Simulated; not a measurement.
```yaml
crystal:
  lattice:
    - [3.74059, 0.00000, 0.00000]
    - [-1.87030, 3.23945, 0.00000]
    - [0.00000, 0.00000, 36.60554]
  atoms:
    - { symbol: La, position: [0.00000, 0.00000, 0.00000] }
    - { symbol: La, position: [0.33333, 0.66667, 0.08340] }
    - { symbol: La, position: [0.66667, 0.33333, 0.16631] }
    - { symbol: La, position: [0.00000, 0.00000, 0.25000] }
    - { symbol: La, position: [0.33333, 0.66667, 0.33369] }
    - { symbol: La, position: [0.66667, 0.33333, 0.41660] }
    - { symbol: La, position: [0.00000, 0.00000, 0.50000] }
    - { symbol: La, position: [0.66667, 0.33333, 0.58340] }
    - { symbol: La, position: [0.33333, 0.66667, 0.66631] }
    - { symbol: La, position: [0.00000, 0.00000, 0.75000] }
    - { symbol: La, position: [0.66667, 0.33333, 0.83369] }
    - { symbol: La, position: [0.33333, 0.66667, 0.91660] }
```

All values below come from PBE (plane waves to 420 eV, PAW). Spin–orbit coupling is left out. Its k-point mesh 27×27×4, Fermi–Dirac width 0.1 eV.

Problem. This stack holds a planar fault. Which, and at what energy?

Solution. 2 × twin boundary in 3C of La (in a parent form that need not be the stable one), layers hccccchccccc; about -10 mJ/m² each, from energies extrapolated to zero smearing. The smearing correction is about as large as this value, so the fault energy is near zero and its sign is not settled.
